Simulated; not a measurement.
## A constructed model of the (111) surface of fcc Ag, a layer of Ge in place of the second plane (bottom of the slab: a bare face, its two planes held)

Level of theory: PBE (plane waves to 420 eV, PAW).

Set-up: 6 atoms, 11.7 Å thick at the start with caps and adatoms (thin: gaps and levels are the slab's own); mesh 15x15x1; 0.1 eV smearing; dipole correction on; 2 atoms held, the rest relaxed; symmetry of the start imposed; no spin, no spin-orbit, no U. In PBE it is, or lies within 0.01 eV a 1x1 cell of, the lowest of the 2 structures of its composition computed so far; subsurface sites and larger cells were not tried.

```json
{
 "work_function_of_the_top_face": "4.71 eV",
 "energy_released_by_relaxation": "0.060 eV",
 "cost": "about 80 core-seconds (a rough figure)"
}
```
